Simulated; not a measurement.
# MgSe, response to strain

The reference is MgSe in the rock salt structure (space group Fm-3m, No. 225).

```xyz
2
Lattice="0.0000 2.7248 2.7248 2.7248 0.0000 2.7248 2.7248 2.7248 0.0000" Properties=species:S:1:pos:R:3 pbc="T T T"
Mg     0.0000     0.0000     0.0000
Se     2.7248     2.7248     2.7248
```

Cartesian axes are those of the cell as printed.

Strains are applied to the cell and any free atomic positions relax; under biaxial strain the out-of-plane vector relaxes too.

Computed with PBEsol, no spin-orbit coupling.

Candidates:
(a) biaxial strain −1.25 %, plane normal [111], relaxed out of plane
(b) biaxial strain +2.08 %, plane normal [111], relaxed out of plane
(c) biaxial strain −0.42 %, plane normal [111], relaxed out of plane
(d) biaxial strain +2.50 %, plane normal [111], relaxed out of plane

For the base:

Band gap: 1.78 eV

Question: Order them by band gap, lowest first.

Answer: (d) biaxial strain +2.50 %, plane normal [111], relaxed out of plane (1.47 eV), (b) biaxial strain +2.08 %, plane normal [111], relaxed out of plane (1.52 eV), (a) biaxial strain −1.25 %, plane normal [111], relaxed out of plane (1.73 eV), (c) biaxial strain −0.42 %, plane normal [111], relaxed out of plane (1.76 eV)

No phonon test of stability was made.
